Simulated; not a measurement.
Consider a (0001) superlattice of 6 layers of ZnO and 6 of CdO (both started in the wurtzite type, then relaxed with the in-plane lattice fixed), in-plane lattice that of CdO strained by +3 %; the cell holds Zn6O12Cd6 (a hypothetical stack; wurtzite need not be the stable form of CdO).

The numbers are results of PBE (plane waves to 420 eV, PAW), not measurements. No spin–orbit coupling; PBE gaps are too small against experiment. Its k-point mesh 9×9×1, Fermi–Dirac width 0.01 eV.

**Question.** Predict its period and gap.

**Answer.** 
- structure after relaxation = no longer wurtzite: inside the ZnO part, Zn and O lie at almost the same height, in flat layers like those of hexagonal BN, and the cell has gained inversion symmetry (P-3m1)
- period = 27.35 Å
- in-plane lattice vector = 3.780 Å
- strain of bulk ZnO held on this lattice, in plane and along the normal = +15.26 %, then -22.54 %
- PBE gap of the superlattice over the mesh and listed points off it = closed, bands overlapping by 0.5 eV
